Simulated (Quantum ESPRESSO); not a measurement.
A self-consistent single point of Mo3S4 (P1, 14 atoms in the cell) with Quantum ESPRESSO.

Method: PBEsol+U, GBRV 1.5 ultrasoft (PBESOL) pseudopotentials (plane waves; Quantum ESPRESSO).

```xyz
14
Lattice="4.6444 2.6815 3.6614 -4.6444 2.6815 3.6614 0.0000 -5.3629 3.6614" Properties=species:S:1:pos:R:3 pbc="T T T"
Mo    -0.6344     1.4757     4.2686
Mo     0.7382    -1.4174     6.7690
Mo    -0.9384    -1.3222     4.1324
Mo     0.8708     1.3929     6.7062
Mo     1.6102    -0.1777     4.3693
Mo    -1.4857     0.0578     6.6843
S     -2.7927     0.1327     4.5992
S      2.8107    -0.2388     6.3238
S      1.1347    -2.3453     4.6515
S     -1.2181     2.5614     6.4755
S      1.5317     2.2236     4.5826
S     -1.5820    -2.2746     6.3489
S     -0.0121    -0.1272     2.5426
S     -0.0331     0.0592     8.4347
```

Reference input (self-consistent single point, DFT, PBEsol, plane waves, GBRV 1.5 ultrasoft (PBESOL) pseudopotentials): ecutwfc = 40 Ry; ecutrho = 320 Ry; occupations = smearing; smearing = gauss; degauss = 0.0036749 Ry; potentials = {Mo: mo_pbesol_v1.uspp.F.UPF, S: s_pbesol_v1.4.uspp.F.UPF}; K_POINTS = automatic 3 3 3 0 0 0; conv_thr = 1e-09 Ry. This run's input differs from it in these lines:

```diff
@@ -47,2 +47,4 @@
    0.000000000    -0.825881246     0.563844129
+HUBBARD {atomic}
+U Mo-4d 8
```

Log, with long lists cut:

```
     Self-consistent Calculation

     iteration #  1     ecut=    40.00 Ry     beta= 0.70

---- Real-time Memory Report at c_bands before calling an iterative solver
           619 MiB given to the printing process from OS
           318 MiB allocation reported by mallinfo(arena+hblkhd)
------------------

     =================== HUBBARD OCCUPATIONS ===================
     ------------------------ ATOM    1 ------------------------
     Tr[ns(  1)] =   6.22598
     eigenvalues:
       0.568  0.612  0.631  0.634  0.667
   [... 5 blocks of this kind left out ...]

     Number of occupied Hubbard levels =   38.1798

   [... lines left out ...]

     iteration # 72     ecut=    40.00 Ry     beta= 0.70

---- Real-time Memory Report at c_bands before calling an iterative solver
           868 MiB given to the printing process from OS
           333 MiB allocation reported by mallinfo(arena+hblkhd)
------------------

     =================== HUBBARD OCCUPATIONS ===================
     ------------------------ ATOM    1 ------------------------
     Tr[ns(  1)] =   6.47955
     eigenvalues:
       0.377  0.638  0.688  0.743  0.793
   [... 5 blocks of this kind left out ...]

     Number of occupied Hubbard levels =   39.7593

     HUBBARD ENERGY =    3.7139  (Ry)
     End of self-consistent calculation

     the Fermi energy is    10.1437 ev

!    total energy              =   -1024.88131029 Ry
     estimated scf accuracy    <          7.5E-10 Ry
     smearing contrib. (-TS)   =      -0.00042519 Ry
     internal energy E=F+TS    =   -1024.88088510 Ry

     Hubbard energy            =       3.71385827 Ry

     convergence has been achieved in  72 iterations

     Forces acting on atoms (cartesian axes, Ry/au):

     atom    1 type  1   force =    -0.02943939   -0.05799857    0.02936163
     atom    2 type  1   force =    -0.02665473    0.02967338   -0.00703977
     atom    3 type  1   force =    -0.04371101   -0.00775393    0.06751127
     atom    4 type  1   force =    -0.01450640   -0.07974405   -0.05318004
     atom    5 type  1   force =    -0.04257608    0.06562759   -0.04395432
   [... lines left out ...]

     Total force =     0.251265     Total SCF correction =     0.000072

          total   stress  (Ry/bohr**3)                   (kbar)     P=      -49.73
  -0.00044948   0.00013104   0.00005563          -66.12       19.28        8.18
   0.00013104  -0.00033339  -0.00011397           19.28      -49.04      -16.77
   0.00005563  -0.00011397  -0.00023130            8.18      -16.77      -34.02

   JOB DONE.
```

The run converged in 72 iterations. Against the reference run the pressure goes from 0.41 to -4.97 GPa and the largest force goes from 3.303 to 2.747 eV/Å.

The starting cell comes from a database of computed structures (which also holds hypothetical and non-ambient phases and stackings), without a prior relaxation at this level. Its atoms were displaced at random from the sites of space group no. 148. Spin polarisation is off. The U value is a test value, and with U on an open shell several self-consistent states can exist. With a pressure of about -5 GPa the cell is away from its equilibrium volume at this level. Forces in this geometry exceed 1 eV/Å.

Cost on one core of a shared machine: roughly 30 min.
